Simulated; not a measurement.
**Short convergence ladders for LiMnTe2 (P3m1, 4 atoms in the cell)**

```yaml
crystal:
  lattice:
    - [4.21948, 0.00000, 0.00000]
    - [-2.10974, 3.65417, 0.00000]
    - [0.00000, 0.00000, 7.17742]
  atoms:
    - { symbol: Li, position: [0.00000, 0.00000, 0.80394] }
    - { symbol: Mn, position: [0.33333, 0.66667, 0.34877], spin: 4.0 }
    - { symbol: Te, position: [0.33333, 0.66667, 0.99730] }
    - { symbol: Te, position: [0.66667, 0.33333, 0.50966] }
```
(The spins are starting values, not results.)

Base method: LDA (PW92), default PAW files made with PBE (plane waves).

Base settings: basis.ecutwfc = 420 eV; kpoints.mp_grid.grid = 6 6 2; hamiltonian.xc = lda; hamiltonian.pseudopotentials = {kind: paw} (the program's default PAW files); magnetization.spin_polarized = true; scf.occupations.method = fermi_dirac; scf.occupations.width = 0.1 eV.

The count of work is k-points × plane waves × bands × iterations; it is no time. Core times come from one kind of shared machine, to one figure; runs under 30 s give none.

**The cutoff for other potential files**

Level: DFT, LDA (PW92), plane waves, harder PAW files (source: dft) made with PBE.

In this ladder: hamiltonian.pseudopotentials = {kind: paw, source: dft}.

The second cell is the first with its lattice scaled by 0.98.

The mesh stays at the base's, so the ladder's end is converged at best in this setting alone.

The first pressure column holds the program's estimate of the finite-basis (Pulay) stress, which hides part of the cutoff error; the other is without it.

Only quantities that move along the ladder and can be compared are tabulated.

```csv
basis.ecutwfc,free energy less the last step's (meV/atom),energy of the compressed cell less the first (meV/atom),pressure (GPa),pressure without the Pulay estimate (GPa),largest difference of a force vector from the last step's (eV/Å),count of work / last,core time / last (rough)
350 eV,4178.75,-42.73,-4.14,-127.93,0.212,0.11,–
430 eV,639.97,-23.80,-3.25,-30.00,0.076,0.14,–
545 eV,25.79,-21.36,-3.04,-4.64,0.004,0.20,–
665 eV,1.40,-21.18,-3.02,-3.07,0.001,0.28,–
780 eV,0.61,-21.18,-3.02,-3.02,0.000,0.35,–
935 eV,0.29,-21.18,-3.02,-3.03,0.000,0.46,0.5
1170 eV,0.12,-21.18,-3.02,-3.02,0.000,0.65,0.7
1560 eV,0.00,-21.18,-3.02,-3.02,0.000,1.0,1
```

Coarsest basis.ecutwfc that holds the free energy within 5 meV/atom of the last step, with all finer ones: 665 eV, at 0.28 of the last step's count of work; the step before is off by 26 meV/atom.

Coarsest basis.ecutwfc that holds the energy of the compressed cell less the first within 2 meV/atom of the last step, with all finer ones: 545 eV, at 0.20 of the last step's count of work; the step before is off by 2.6 meV/atom.

Coarsest basis.ecutwfc that holds the pressure without the Pulay estimate within 0.1 GPa of the last step, with all finer ones: 665 eV, at 0.28 of the last step's count of work; the step before is off by 1.6 GPa.

The energy difference between the two cells stays within 1 meV/atom of the last step's from 545 eV on, the total only from 780 eV on: much of the error is common to both cells and cancels.

At the lowest cutoff the pressure without the Pulay estimate lies 125 GPa under the last step's, the usual sign of Pulay stress in an incomplete plane-wave basis.

**The relaxed cell against the cutoff**

On LiMnTe₂ (P3m1, 4 atoms in the cell): atoms on their sites.

In this ladder: relax = cell and atoms.

The mesh stays at the base's, so the ladder's end is converged at best in this setting alone.

Only quantities that move along the ladder and can be compared are tabulated.

```tsv
basis.ecutwfc	relaxed volume (Å³/atom)	relaxation steps	core time / last (rough)
295 eV	25.063	28	1
355 eV	25.029	8	0.4
420 eV	25.023	6	0.4
505 eV	25.016	6	0.6
630 eV	25.017	6	0.7
840 eV	25.015	6	1
```

Coarsest basis.ecutwfc that holds the relaxed volume within 0.025 Å³/atom of the last step, with all finer ones: 355 eV, at about 0.4 of the last step's time; the step before is off by 0.048 Å³/atom.

On the base run: the starting cell comes from a database of computed structures (which also holds hypothetical and non-ambient phases and stackings), without a prior relaxation at this level. Its lattice was rescaled by up to half a per cent. One atom was moved a little off its site on purpose. With one magnetic atom in the cell only a parallel order is possible. Without a gap this mesh is coarse (it stands for a supercell whose shortest vector is 14 Å).

Left out of this page: 2 runs of the series stopped by limits of time or memory.

Keys are those of the program.
